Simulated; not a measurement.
Consider this model of amorphous C128.

```
C
1.0
   10.57370    -0.24072     0.07823
   -0.23980    10.58895     0.11002
    0.07819     0.11005    10.38001
C
128
Direct
  0.67617   0.58049   0.61988
  0.67887   0.04993   0.18108
  0.25732   0.07278   0.53121
  0.79166   0.91951   0.62251
  0.42322   0.41695   0.74280
  0.98510   0.48224   0.93059
  0.03685   0.07188   0.27544
  0.15140   0.65300   0.94418
  0.04043   0.72907   0.86093
  0.48302   0.75945   0.97382
  0.89356   0.01487   0.60705
  0.48365   0.88793   0.91933
  0.08390   0.11860   0.67196
  0.17064   0.17278   0.74983
  0.80609   0.78372   0.82451
  0.98635   0.44399   0.23123
  0.65021   0.12824   0.75096
  0.29340   0.28010   0.27539
  0.29415   0.76469   0.47378
  0.76281   0.51492   0.01663
  0.19061   0.46097   0.81167
  0.86356   0.70264   0.30452
  0.77351   0.65258   0.22046
  0.41317   0.07864   0.29089
  0.07774   0.88579   0.04997
  0.36675   0.04092   0.53959
  0.34310   0.62570   0.77482
  0.81437   0.06988   0.16846
  0.24404   0.08153   0.12491
  0.06740   0.54785   0.02098
  0.58934   0.24626   0.68804
  0.57713   0.97115   0.58953
  0.25971   0.36188   0.37262
  0.15158   0.43359   0.54554
  0.97226   0.42352   0.71853
  0.90029   0.04100   0.26336
  0.88752   0.08753   0.83248
  0.63940   0.30473   0.56399
  0.79086   0.64848   0.08418
  0.60350   0.00580   0.72988
  0.48512   0.00650   0.50069
  0.97888   0.74954   0.24333
  0.05443   0.43675   0.82317
  0.91080   0.74284   0.90016
  0.02221   0.43175   0.59043
  0.10320   0.06859   0.15566
  0.13249   0.09651   0.53360
  0.44317   0.27321   0.43578
  0.84659   0.12740   0.04739
  0.39075   0.41954   0.13389
  0.75759   0.13072   0.84662
  0.63197   0.61531   0.38998
  0.65556   0.32349   0.32065
  0.71985   0.96496   0.40219
  0.85435   0.49189   0.90422
  0.30777   0.19658   0.06045
  0.26635   0.39171   0.59204
  0.83686   0.81269   0.69828
  0.08621   0.73754   0.31817
  0.94980   0.73818   0.51505
  0.63043   0.00301   0.30829
  0.42676   0.67950   0.31346
  0.50077   0.09470   0.01310
  0.75476   0.47599   0.67145
  0.55151   0.60546   0.64718
  0.45265   0.54663   0.73722
  0.03089   0.43451   0.35958
  0.50894   0.65226   0.41614
  0.94983   0.76377   0.64891
  0.30767   0.72474   0.69467
  0.38629   0.71337   0.05618
  0.68851   0.93502   0.53342
  0.26766   0.24575   0.78334
  0.32801   0.02026   0.21174
  0.78657   0.35415   0.33629
  0.56446   0.57720   0.15068
  0.30880   0.95694   0.08330
  0.75045   0.37907   0.56829
  0.43268   0.63679   0.17331
  0.17395   0.77437   0.52948
  0.03931   0.01857   0.03527
  0.24731   0.73929   0.02595
  0.39232   0.22212   0.83710
  0.05988   0.74748   0.72792
  0.48475   0.29210   0.74727
  0.48421   0.67528   0.54778
  0.63431   0.36879   0.18268
  0.42750   0.97510   0.00024
  0.84448   0.68722   0.44269
  0.20577   0.57423   0.19746
  0.73458   0.14867   0.98092
  0.05031   0.07862   0.42583
  0.75250   0.41535   0.12656
  0.93171   0.03249   0.47697
  0.72553   0.62979   0.48705
  0.37694   0.73731   0.57413
  0.52262   0.43679   0.14686
  0.98060   0.78991   0.10873
  0.23564   0.57492   0.85418
  0.15410   0.42705   0.40630
  0.58069   0.29237   0.43878
  0.84830   0.99623   0.37971
  0.82882   0.38561   0.45947
  0.65664   0.60846   0.25940
  0.28140   0.38358   0.73524
  0.95488   0.07409   0.70885
  0.85461   0.40107   0.21965
  0.38888   0.20418   0.32853
  0.20928   0.85727   0.05696
  0.32897   0.53404   0.16375
  0.20162   0.68656   0.27521
  0.59722   0.90601   0.83623
  0.17786   0.75501   0.66382
  0.84302   0.46135   0.76770
  0.62561   0.10442   0.06159
  0.67652   0.80413   0.86908
  0.94264   0.08042   0.96567
  0.40678   0.18029   0.95973
  0.31379   0.29898   0.13743
  0.95333   0.42722   0.47205
  0.34030   0.34683   0.48492
  0.30996   0.72273   0.34852
  0.51096   0.01726   0.36335
  0.65594   0.61187   0.02895
  0.88783   0.73463   0.03401
  0.06793   0.75554   0.45286
  0.08271   0.51533   0.14686
  0.60731   0.71567   0.95242
```

Computed with PBE-D3(BJ), scalar-relativistic without spin-orbit coupling (plane waves to 420 eV, PAW). Neutral PBE cell, which sets geometry, pressure and energy: sampling: a 2×2×2 Γ-centred mesh; Fermi-Dirac width 0.01 eV; collinear spin, started from moments on atoms. In the spin-polarised cell the level spacing at the Fermi energy can part levels of unlike spin.

It comes from a melt-quench run on a machine-learned potential (CHGNet), relaxed afterwards by DFT. The hot cell started wider than the set density and was brought back towards it in steps. It is the lowest in DFT energy of 4 quenches. It is a model cell: composition and starting density were chosen by hand, and all elements were melted together. The geometry includes D3(BJ) dispersion. A short ab initio anneal came between quench and relaxation. Its density started from a set value of 2.24 and ended at 2.20 g/cm³. The quench (nominally 820 K/ps over its main leg) was far faster than any real one, so the model tends to hold more defects than a real film. A cell of this size samples the disorder only roughly. Volume and shape were free in the relaxation.

Question: Give the pressure, the energy against reference phases and the spacing of the highest filled and lowest empty levels.

Answer: 
The pressure on a 2×2×2 Γ-centred mesh is 0.02 GPa and the largest force and stress component on that mesh (the relaxation ran on one k-point at (1/4, 1/4, 1/4)) is 0.26 eV/Å and 0.1 GPa. The energy relative to graphite (lowest mix at this level among the phases computed, not always the ambient ones) is 0.600 eV/atom and the level spacing at the Fermi energy on a 2×2×2 Γ-centred mesh (PBE) is closed (the levels overlap by 0.03 eV across the mesh). The net moment is 1.59 μB (unpaired spins of both signs, a broken-symmetry state).

Question: At PBE and the zone centre, how localised are the states just below and above the Fermi level (participation number: the atoms over which a state spreads)?

Answer: The highest filled state is spread over 41.6 atoms' worth, largest on C128, with weights by element (charge in smoothed Voronoi cells) C 1.00. The lowest empty state is spread over 46.3 atoms' worth, largest on C36, with weights by element (charge in smoothed Voronoi cells) C 1.00.

On the 2×2×2 mesh the levels at the Fermi energy are partly filled; a separate run at the zone centre alone, which gave the states above, has a spacing of 0.10 eV. A closed spacing in one fast-quenched cell at PBE doesn't show the material to be a metal.

Neighbours within C-C 1.76 Å count as bonded.

A PBE run started with 1 μB on atoms that lack a bond or may hold spare charge kept moments and lay lower, so the cell was relaxed again with them.
